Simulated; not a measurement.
**Competing hops of interstitial As in zinc-blende BAs, charge state +1**

Consider interstitial As in zinc-blende BAs, charge state +1. The numbers are results of PBE, PAW (plane waves to 420 eV), not measurements.

Cell of 64 host sites held at the relaxed PBE lattice; one k-point at (0.250, 0.250, 0.250); Fermi-Dirac width 0.01 eV, spin-restricted; finite-size errors left in. Energies are static. The charge state is imposed; whether it is stable for some Fermi level was not computed. Sites that were not tried may lie lower.

Barriers: single points on a 2×2×2 k-point mesh shifted by half a step at the bands' geometries (they differ from the bands' own by up to 0.15 eV, and are uncertain by about as much).

| Route | Start site over the lowest site run (eV) | Hop (Å) | Forward barrier (eV) | Backward barrier (eV) | Neighbours at the start | Neighbours at the saddle | Saddle order | Forward, on the band's own sampling (eV) |
|---|---|---|---|---|---|---|---|---|
| several atoms move together, As the farthest | 0.00 | 1.33 | 0.56 | 0.45 | As at 2.27, As at 2.38; B at 1.88 Å | As at 2.21; B at 1.89, B at 2.31 Å | first order | 0.41 |

Paths come from CI-NEB runs.   A further band (several atoms move together, As the farthest, 1.58 Å) gave 0.41 eV forward on its own sampling (0.54 eV on the denser mesh), 0.41 eV above the lowest site run, but a shoulder points to a second hump between its images, so it is not taken as a result. A further band (several atoms move together, As the farthest, 1.13 Å) gave 0.49 eV forward on its own sampling (0.37 eV on the denser mesh, which reverses its order with the hop in the table), 0.49 eV above the lowest site run, but a shoulder points to a second hump between its images, so it is not taken as a result.

The whole set of runs took about 3 core-hours (a rough figure).
